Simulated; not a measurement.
# Li, response to strain

Start from Li in the bcc (W type) structure (space group Im-3m, No. 229; relaxed with 0.1 eV smearing).

```
CELL_PARAMETERS angstrom
     -1.71759     1.71759     1.71759
      1.71759    -1.71759     1.71759
      1.71759     1.71759    -1.71759
ATOMIC_POSITIONS crystal
  Li 0.00000 0.00000 0.00000
```

Cartesian axes are those of the cell as printed.

Strains are applied to the cell and any free atomic positions relax; under biaxial strain the out-of-plane vector relaxes too.

The values are results of PBE/PAW, no SOC, not measurements.

Notes on the quantities. in-plane stress: mean in-plane stress (compression positive); energy relative to the base: free energy F.

| variant | volume per atom | in-plane stress | energy relative to the base |
|---|---|---|---|
| base | 20.27 Å³ | – | 0 meV/atom |
| biaxial strain −2.50 %, plane normal [001], relaxed out of plane | 20.25 Å³ | 0.0 GPa | +0.2 meV/atom |
| biaxial strain −1.50 %, plane normal [001], relaxed out of plane | 20.24 Å³ | 0.0 GPa | +0.1 meV/atom |
| biaxial strain −0.50 %, plane normal [001], relaxed out of plane | 20.26 Å³ | 0.0 GPa | 0.0 meV/atom |
| biaxial strain +0.50 %, plane normal [001], relaxed out of plane | 20.29 Å³ | 0.0 GPa | 0.0 meV/atom |
| biaxial strain +1.00 %, plane normal [001], relaxed out of plane | 20.32 Å³ | 0.0 GPa | +0.1 meV/atom |
| biaxial strain +1.50 %, plane normal [001], relaxed out of plane | 20.36 Å³ | -0.1 GPa | +0.1 meV/atom |
| biaxial strain +2.00 %, plane normal [001], relaxed out of plane | 20.41 Å³ | -0.1 GPa | +0.3 meV/atom |
| biaxial strain +2.50 %, plane normal [001], relaxed out of plane | 20.46 Å³ | -0.2 GPa | ? |
| biaxial strain +3.00 %, plane normal [001], relaxed out of plane | ? | -0.3 GPa | +0.8 meV/atom |

Some entries are withheld; estimate them.


- biaxial strain +2.50 %, plane normal [001], relaxed out of plane, energy relative to the base: +0.5 meV/atom
- biaxial strain +3.00 %, plane normal [001], relaxed out of plane, volume per atom: 20.53 Å³

No phonon test of stability was made.
